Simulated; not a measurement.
Most stable of the computed structures of the (111)A surface of zinc-blende AlAs (Al plane on top) against the chemical potentials. Δμ(H) counts from half an H2 molecule at 0 K; Δμ(Al) runs from -0.97 eV (As-rich) to 0 (Al-rich), a span set by the bulk's formation energy. Candidates: 2x2 with 3 H on 4 top atoms; 2x2 with 2 H on 4 top atoms; 2x2 Al adatom at T4; 2x2 As adatom at T4; 2x2 Al adatom at H3; Al trimer, 2x2; 2x2 cell from a buckled start; 2x2 As adatom at H3; 2x2 As adatom at T1; ideal Al-terminated 1x1. Reservoirs: Al: fcc Al, As: rhombohedral As. These are constructed structures in small cells; real faces may alloy, dewet or reconstruct in larger ones, and not all known structures of the face are among them. Slabs of about 14 Å, Fermi-Dirac smearing of 0.025 eV. Bottom of the slabs: H caps. Relaxed from the named starts with such symmetry as they have, on meshes of like density; energies extrapolated to zero smearing; some candidates, among them the As adatom at T1, were run with spin polarisation; no spin-orbit coupling, no U.

All values below come from PBE (plane waves to 420 eV, PAW).

```
Δμ(H) (eV)            Δμ(Al) = -0.97 eV            Δμ(Al) = -0.73 eV            Δμ(Al) = -0.49 eV            Δμ(Al) = -0.24 eV             Δμ(Al) = 0.00 eV
----------  ---------------------------  ---------------------------  ---------------------------  ---------------------------  ---------------------------
-2.0                2x2 As adatom at H3          2x2 As adatom at H3          2x2 As adatom at H3          2x2 As adatom at H3          2x2 As adatom at H3
-1.5                         (withheld)          2x2 As adatom at H3          2x2 As adatom at H3          2x2 As adatom at H3          2x2 As adatom at H3
-1.0                2x2 As adatom at H3          2x2 As adatom at H3          2x2 As adatom at H3                   (withheld)          2x2 As adatom at H3
-0.5                         (withheld)          2x2 As adatom at H3  2x2 with 3 H on 4 top atoms  2x2 with 3 H on 4 top atoms  2x2 with 3 H on 4 top atoms
0.0         2x2 with 3 H on 4 top atoms  2x2 with 3 H on 4 top atoms  2x2 with 3 H on 4 top atoms  2x2 with 3 H on 4 top atoms  2x2 with 3 H on 4 top atoms
```

**Question.** Fill in the missing entries.

**Answer.** 
- -1.5, Δμ(Al) = -0.97 eV: 2x2 As adatom at H3
- -1.0, Δμ(Al) = -0.24 eV: 2x2 As adatom at H3
- -0.5, Δμ(Al) = -0.97 eV: 2x2 As adatom at H3
